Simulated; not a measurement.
A self-consistent single point of InCuS2 (I-42d, 8 atoms in the cell) with the unnamed code.

Method of the run: PBE with spin-orbit coupling (plane waves, PAW; the unnamed code).

```xyz
8
Lattice="-2.8016 2.8016 5.6465 2.8016 -2.8016 5.6465 2.8016 2.8016 -5.6465" Properties=species:S:1:pos:R:3 pbc="T T T"
In     0.0000     0.0000     5.6465
In     2.8016     0.0000     2.8233
Cu     0.0000     2.8016     2.8233
Cu     0.0000     0.0000     0.0000
S      1.5622     1.4008     7.0582
S      4.2024     1.2394    -1.4116
S      1.2394     1.4008     1.4116
S     -1.4008     1.5622     4.2349
```

Reference input (self-consistent single point, DFT, PBE, plane waves, default PAW files): basis.ecutwfc = 420 eV; kpoints.mp_grid.grid = 4 4 4; hamiltonian.xc = pbe; hamiltonian.pseudopotentials = {kind: paw} (the program's default PAW files); scf.occupations.method = fermi_dirac; scf.occupations.width = 0.05 eV. This run's input differs from it in these lines:

Unnamed-code input:
```diff
@@ -21,2 +21,5 @@
   pseudopotentials: { kind: paw }
+magnetization:
+  noncollinear: true
+  spin_orbit: true
 scf:
```

Log, with long lists cut:

```
SCF iter   1: F=—  HF=-28063.143337 eV  |F-HF|=—  |Δ(HF+E_count)|=         —  Δρ=4.02e-2  dr2=2.05e0  dr2_m=0.00e0 (ungated)  ethr=3.10e-3  |M|=0.00e0 ∫|m|=0.00e0 μB  |m|>n=0.0e0 m-floor=0.0e0 τ_xc=0.0e0  β_m=0.30  ⟨swp⟩=6.6  Hψ=6211  notcnv=0  defer=47
all-band conjugate gradients solve this SCF's bands
preconditioner: auto → Resta (q_TF=auto, 2.428 Å⁻¹)
   [... lines left out ...]
SCF iter   9: F=—  HF=-28062.812217 eV  |F-HF|=—  |Δ(HF+E_count)|=   2.01e-6  Δρ=1.04e-5  dr2=1.83e-7  dr2_m=0.00e0 (ungated)  ethr=8.99e-9  |M|=0.00e0 ∫|m|=0.00e0 μB  |m|>n=0.0e0 m-floor=0.0e0 τ_xc=0.0e0  β_m=0.89  ⟨swp⟩=2.1  Hψ=1852  notcnv=0  defer=142
SCF iter  10: F=-28062.812218 eV  HF=-28062.812218 eV  |F-HF|=1.70e-8  |Δ(HF+E_count)|=   4.45e-7  Δρ=3.80e-6  dr2=1.98e-8  dr2_m=0.00e0 (ungated)  ethr=1.14e-10  |M|=0.00e0 ∫|m|=0.00e0 μB  |m|>n=0.0e0 m-floor=0.0e0 τ_xc=0.0e0  ⟨swp⟩=11.2  Hψ=6347  notcnv=0
SCF 1 converged in 10 iterations: F = -28062.812218 eV  dr2 = 1.98e-8
Magnetization: |M| = 0.0000 μB,  M = (+0.0000, +0.0000, +0.0000) μB
Absolute magnetization: 0.0000 μB (∫|m|)
  site 0: m = (+0.0000, +0.0000, +0.0000) μB, |m| = 0.0000 μB  (R = 1.04 Å)
  site 1: m = (+0.0000, +0.0000, +0.0000) μB, |m| = 0.0000 μB  (R = 1.04 Å)
  site 2: m = (+0.0000, +0.0000, +0.0000) μB, |m| = 0.0000 μB  (R = 0.97 Å)
  site 3: m = (+0.0000, +0.0000, +0.0000) μB, |m| = 0.0000 μB  (R = 0.97 Å)
  site 4: m = (+0.0000, +0.0000, +0.0000) μB, |m| = 0.0000 μB  (R = 0.97 Å)
  site 5: m = (+0.0000, +0.0000, +0.0000) μB, |m| = 0.0000 μB  (R = 0.97 Å)
  site 6: m = (+0.0000, +0.0000, +0.0000) μB, |m| = 0.0000 μB  (R = 0.97 Å)
  site 7: m = (+0.0000, +0.0000, +0.0000) μB, |m| = 0.0000 μB  (R = 0.97 Å)
Free energy (F): -28062.812218 eV
   [... lines left out ...]
Fermi energy:    7.534060 eV
   [... lines left out ...]
  atom   8  S      0.00000000     0.02698736     0.00000000
--- Stress (GPa, compression-positive) ---
       -0.868666       0.000000       0.000000
        0.000000      -0.868666       0.000000
        0.000000      -0.000000      -0.910249
  P = ⅓ Tr σ = -0.8825 GPa (-8.825 kbar)
  The stress holds the Pulay correction. Without it, at fixed plane waves, as pw.x and ABINIT print it: P = -0.9243 GPa
```

The run converged in 10 iterations. Against the reference run the pressure hardly changes (-0.84 to -0.88 GPa) and the largest force goes from 0.032 to 0.027 eV/Å.

The starting cell comes from a database of computed structures (which also holds hypothetical and non-ambient phases and stackings), without a prior relaxation at this level. Its lattice was rescaled by a random factor within 2.5 % of one. The unnamed code's pressure includes its estimate of the finite-basis (Pulay) stress. The run gives no clean gap (levels at the Fermi energy touch, overlap or are partly filled at this smearing), which alone does not show that the compound is a metal.

Cost on one core of a shared machine: roughly 80 s.
